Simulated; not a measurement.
# What Al → Sc does to TiAl3

Base system: TiAl3 (space group I4/mmm, No. 139; a = 3.8162 Å, c = 8.5513 Å).

Perturbation: full substitution Al → Sc; the structure is relaxed again.

Computed with PBEsol (PAW, spin-orbit coupling left out). k-mesh 15×15×15 (Γ-centred); smearing 0.05 eV (Fermi–Dirac), for the changed cell.

- Volume per atom = 21.46 Å³ (base 15.57 Å³)
- Density = 3.53 g/cm³ (base 3.44 g/cm³)
- Lattice parameter a = 4.420 Å (base 3.816 Å)
- c/a ratio = 1.989 (base 2.241)
- Space group = I4/mmm (No. 139) (base I4/mmm (No. 139))
- Shortest interatomic distance = 3.116 Å (base 2.698 Å)
- Band gap = zero (base zero)

Final structure:

```yaml
crystal:
  lattice:
    - [-2.20976, 2.20976, 4.39479]
    - [2.20976, -2.20976, 4.39479]
    - [2.20976, 2.20976, -4.39479]
  atoms:
    - { symbol: Sc, position: [0.50000, 0.50000, 0.00000] }
    - { symbol: Sc, position: [0.75000, 0.25000, 0.50000] }
    - { symbol: Sc, position: [0.25000, 0.75000, 0.50000] }
    - { symbol: Ti, position: [0.00000, 0.00000, 0.00000] }
```

Cost of the whole job for the changed cell (relaxation, final SCF and bands): about 8 core-minutes (a rough figure).

No phonon test of stability was made. As relaxed here, Sc3Ti is a hypothetical phase, not in the database extracts checked. The final runs are not spin-polarised. An odd electron count without spin: Sc3Ti and TiAl3. Sc3Ti has a high density of states at the Fermi level and may be magnetic at this level.
